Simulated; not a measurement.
Structures of equal composition on the (100) surface of germanium: 1 pair of surface atoms bonded, Sn on one of 2 atoms of the third shell, no caps; 1 pair of surface atoms bonded, Sn on one of 2 surface atoms, no caps; 1 pair of surface atoms bonded, Sn on one of 2 atoms under the surface, no caps. The slabs share one bottom face, and each structure is named by its start. These are constructed structures in small cells; real faces may alloy, dewet or reconstruct in larger ones, and not all known structures of the face are among them. Slabs of SnGe19H2 per cell, Fermi-Dirac smearing of 0.025 eV. Bottom of the slabs: built like the top, H on every dangling bond, free. Relaxed from the named starts with such symmetry as they have, on meshes of like density; energies extrapolated to zero smearing; no spin-orbit coupling, no U. Spin-polarised runs, if any, are marked in brackets, and their order is one that fits the cell; the others ran without spin. Where a second, spin-polarised start was run, the lower counts.

Method: PBE (plane waves to 420 eV, PAW).

Task: Put the candidates in order of energy per 1x1 cell, lowest first, for PBE.

Result: 1 pair of surface atoms bonded, Sn on one of 2 surface atoms, no caps (0.000 eV, no gap over 0.04 eV on the mesh), 1 pair of surface atoms bonded, Sn on one of 2 atoms under the surface, no caps (0.070 eV, a narrow gap of 0.05 eV by band count), 1 pair of surface atoms bonded, Sn on one of 2 atoms of the third shell, no caps (0.086 eV, no gap over 0.04 eV on the mesh)
